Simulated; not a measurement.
A periodic model of amorphous Si29O50 on polar orthorhombic ZrO2 (001): the first 104 atoms (O72Zr32) started as the crystal, and the film has two interfaces. The film was packed at random, melted and quenched on the CHGNet potential while the crystal's atoms were held, annealed with the faces free, and all was then relaxed with DFT. O atoms were pushed apart under 1.9 Å during the dynamics, to hinder bonds among them. The hot cell started wider than the set density and was brought back towards it in steps. It is the lowest in DFT energy of 8 quenches. It is a model cell: composition and starting density were chosen by hand. No dispersion term was used. The lateral cell is the crystal's; c was relaxed. The relaxation (PBE, scalar-relativistic without spin-orbit coupling (plane waves to 420 eV, PAW)) ran on the zone centre alone; on a 2×2×1 Γ-centred mesh force components of up to 0.03 eV/Å and stress components of up to 0.7 GPa stay. A PBE run seeded with moments lost them. It is one small, fast-quenched sample.

```xyz
183
Lattice="10.6476 0.0000 0.0000 0.0000 10.1959 0.0000 0.0000 0.0000 23.3750" Properties=species:S:1:pos:R:3 pbc="T T T"
O      3.7394     5.3690    23.0827
O      0.7052     0.0861    23.3060
O      3.6183    10.1150     0.1307
O      0.6612     5.2305     0.0138
O      8.6291     4.4486     0.5547
O      6.3607     0.1631    23.0685
O      8.7214     9.7122     0.5978
O      6.2326     5.5190     0.1417
O      1.1902     2.6469     2.1957
O      3.8565     2.6601     1.6574
O      1.2296     7.7584     2.1571
O      3.8531     7.5402     1.8915
O      6.6272     2.6024     2.4448
O      9.2245     2.2311     2.4383
O      6.6166     7.7417     1.9502
O      9.2677     7.3313     2.3003
O      4.4717     4.9777     2.6618
O      1.9519     0.2448     2.5426
O      4.6621     9.8622     2.6369
O      1.8336     5.2789     2.5078
O      9.8931     4.7188     2.8477
O      7.2489     0.2231     2.7520
O     10.0547     9.7593     2.8319
O      7.0943     5.1826     2.6710
O      1.8405     2.3380     4.6517
O      4.4682     2.6665     4.4303
O      1.6358     7.6264     4.6767
O      4.1851     7.5052     4.6844
O      7.0037     2.5961     5.0392
O      9.7057     2.4973     4.9969
O      6.8350     7.8068     4.6905
O      9.5005     7.4852     4.8298
O      3.3016     4.7642     5.1820
O      0.7554     0.1040     5.2135
O      3.4853     9.9692     4.9582
O      0.7099     5.2583     5.2011
O      8.6721     4.8454     5.3852
O      6.0666     0.2309     5.4116
O      8.6878     9.9577     5.2335
O      6.0067     5.4275     5.1518
O      1.0361     2.5425     7.2943
O      3.6824     2.4226     7.1374
O      0.9085     7.5309     7.1694
O      3.6693     7.5612     7.4629
O      6.2883     2.7902     7.5606
O      8.9715     2.4914     7.6800
O      6.2834     7.8067     7.3989
O      8.9439     7.5220     7.3515
O      4.1849     4.9554     7.6656
O      1.4812    10.1685     7.6711
O      4.0979    10.1075     7.4934
O      1.4699     5.1286     7.6574
O      9.5283     4.9083     8.0710
O      6.8391     0.2046     7.8738
O      9.4815     9.9921     7.7581
O      6.9192     5.3631     7.7167
O      1.4347     2.5934     9.8911
O      4.0900     2.7367     9.6455
O      1.6857     7.5770     9.6552
O      4.5144     7.8100    10.1994
O      5.8281     4.7486     9.9971
O      9.4590     1.5498    10.1709
O      6.9588     7.2160     9.8418
O      9.4081     7.5368     9.9756
O      1.9399     4.0302    12.4397
O      1.2162     0.1518    10.2256
O      3.9374    10.1704    10.1768
O      0.6313     5.2929    10.4493
O      8.3587     5.1053    10.5763
O      6.3950     1.8448    10.1979
O      7.7648     9.7599    10.3470
O      3.2497     4.9281    10.2965
Zr     5.5602     3.8934     1.3491
Zr     2.4668     1.3097     0.8817
Zr     5.1277     8.9963     0.7339
Zr     2.3614     6.3699     0.8872
Zr    10.4147     3.7053     1.0374
Zr     7.9326     1.2478     1.0882
Zr    10.4173     8.7012     0.8957
Zr     8.0239     6.2348     1.0225
Zr     2.8392     3.6698     3.4404
Zr     0.2235     1.3191     3.6101
Zr     2.8258     8.7710     3.3344
Zr     0.2084     6.4145     3.5614
Zr     8.2436     3.6217     3.7080
Zr     5.5750     1.1278     3.7084
Zr     8.2909     8.8234     3.4686
Zr     5.5393     6.5825     3.3823
Zr     5.1321     3.8672     6.0450
Zr     2.4374     1.0165     6.1409
Zr     4.9886     8.8167     6.0856
Zr     2.4346     6.3484     6.1550
Zr    10.3503     3.9744     6.4233
Zr     7.8657     1.2549     6.3640
Zr    10.3691     8.8314     6.1898
Zr     7.7249     6.4843     6.0689
Zr     2.5658     3.6205     8.4163
Zr     0.0249     1.2412     8.6207
Zr     2.6862     9.0244     8.9371
Zr     0.1637     6.5199     8.8652
Zr     7.8209     4.0151     8.8848
Zr     5.1979     1.3682     8.5202
Zr     7.8698     8.7655     8.6417
Zr     5.2582     6.4684     8.7244
Si     7.8860     0.3247    15.4276
Si    10.3982     4.8796    16.1594
Si     8.5892     3.7716    18.3733
Si     3.3173     7.1834    13.3238
Si     6.9427     0.6768    11.1824
Si     2.7121     1.3204    17.6297
Si     6.0576     4.8640    19.5978
Si     4.7671     1.9393    19.5303
Si     4.5654     9.0933    11.2722
Si     6.1843     7.2680    17.5331
Si     9.0649     8.5193    13.0937
Si     5.2890    10.1403    17.3253
Si     0.1954     9.7492    16.9983
Si     0.1219     6.4397    22.2754
Si     0.7036     7.5719    14.9636
Si     4.6017     3.9324    10.6200
Si     8.8229     1.2064    20.1519
Si     0.1229     1.3716    22.4753
Si     6.2570     1.4608    22.0742
Si     1.4551     1.4892    11.1450
Si     7.7456     3.5298    15.5055
Si     5.0877     6.0520    22.4548
Si     2.7504     3.7586    15.7350
Si     8.2213     6.7129    10.7835
Si     3.1200     2.9763    12.8264
Si     8.7528     9.0432    18.1651
Si     9.4971     1.0039    11.7102
Si     5.2579     5.4963    15.1379
Si     1.9489     5.2429    11.3284
O      9.7425     9.6309    12.1526
O      7.6742     4.5485    19.4928
O      6.3967     2.6310    23.1914
O      8.2551     9.3818    14.3298
O      3.1689     2.8573    14.4404
O     10.6107     6.0947    20.7841
O      3.7684     0.3282    16.8413
O      5.7847     6.0820    18.5421
O      2.3879     6.5270    12.1912
O      6.4200     4.3120    14.8739
O      8.1562     7.3834    12.3219
O      9.5155     2.0767    23.2630
O     10.3587     8.7177    18.1754
O      1.2485     7.5521    22.9303
O      2.2745     7.3419    14.5987
O      1.1856     4.2355    15.6873
O      2.7802     1.5537    12.1177
O      5.0531     7.6609    22.5647
O      0.0505     6.4865    16.0063
O     10.3055     7.6721    13.7427
O      5.2398     8.5735    17.7834
O      9.0790    10.1499    16.7409
O      7.7454     7.8560    17.7673
O      5.5547     5.4337    21.0195
O      9.0781     2.3484    19.0170
O      9.1576     4.3335    15.1960
O      6.0142     6.6620    16.0307
O      5.6839     0.9688    18.5440
O      3.9374     4.8812    15.9202
O      4.6144     6.2612    13.8229
O      7.9637     1.9178    15.0737
O      7.9855     1.3530    12.2878
O     10.2261     1.0001    20.9678
O      3.8320     8.5878    12.6759
O      7.5703     1.5558    21.0985
O      0.2273     1.7141    12.2522
O      6.4628     0.0395    16.1703
O      4.5531     3.5368    12.2087
O      5.8041     9.9488    11.9376
O      0.7377     9.0644    15.6787
O      1.3451     2.4203    22.7920
O      7.5465     3.4844    17.1286
O      2.7962     2.7998    17.0280
O      3.2082     1.5332    19.1748
O      9.4246     7.1326    23.0893
O      1.1673     0.7330    17.5066
O      4.9569     1.5589    21.1025
O      8.3730     9.9883    19.3960
O      5.1903     3.4996    19.2644
O      9.8963     4.5272    17.6975
```

Cut-offs for bonds: O-O 1.58 Å, O-Zr 2.74 Å, O-Si 1.98 Å, Zr-Zr 3.41 Å, Zr-Si 2.93 Å, Si-Si 2.60 Å. Two cations that share two anions don't count as bonded, nor two that share one unless they lie closer than Zr-Zr 3.32 Å, Zr-Si 2.85 Å, Si-Si 2.38 Å. Bonds from atoms of the crystal to atoms of the film: 22 O-Si, 11 Zr-O.

At PBE the highest filled and lowest empty level of the cell lie 2.54 eV apart on a 2×2×1 Γ-centred mesh and 2.54 eV at the zone centre alone. Single points at the zone centre follow on the same geometry (r2SCAN at 500 eV). Shares are charges in the atoms' smoothed Voronoi cells, summed over 1 Å slices within the crystal's planes.

Q: What gap do r2SCAN give at the zone centre, and where do the two edge levels lie?

A: 
| functional | gap at the zone centre (eV) | share of the highest filled level in the crystal's slices | share of the lowest empty level there |
|---|---|---|---|
| PBE | 2.54 | 0.09 | 0.14 |
| r2SCAN | 3.01 | 0.08 | 0.95 |
At r2SCAN the highest filled level lies in the film or at its faces and the lowest empty one in the crystal.
